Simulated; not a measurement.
# KNbO3: pressure 4.2 GPa

Consider KNbO3 (space group P4mm, No. 99; a = 3.9753 Å, c = 4.1075 Å).

One thing is altered: a hydrostatic pressure of 4.2 GPa.

Calculations: r2SCAN (PAW; 500 eV plane waves; no spin-orbit coupling). Settings: 8×8×8 k-points, 0.05 eV Fermi–Dirac smearing.

```tsv
quantity	base	changed	shift
volume per atom	12.98 Å³	12.60 Å³	-0.38 Å³
density	4.60 g/cm³	4.74 g/cm³	+0.14 g/cm³
c/a ratio	1.033	1.018	-0.015
shortest interatomic distance	1.845 Å	1.863 Å	+0.0174 Å
enthalpy H = E + PV relative to the base's energy	–	+0.34 eV/atom	–
band gap	2.00 eV	2.03 eV	+0.03 eV
gap character	indirect, A → Γ	indirect, A → Γ	–
mean gap deformation potential ΔEg/Δln V	–	-1.0 eV	–
width of the top valence band	1.43 eV	1.35 eV	-0.086 eV
```

Load acts through the strain it causes; cell and atoms are relaxed under it. No phonon test of stability was made. This is not the structure that KNbO3 has at room temperature and ambient pressure.
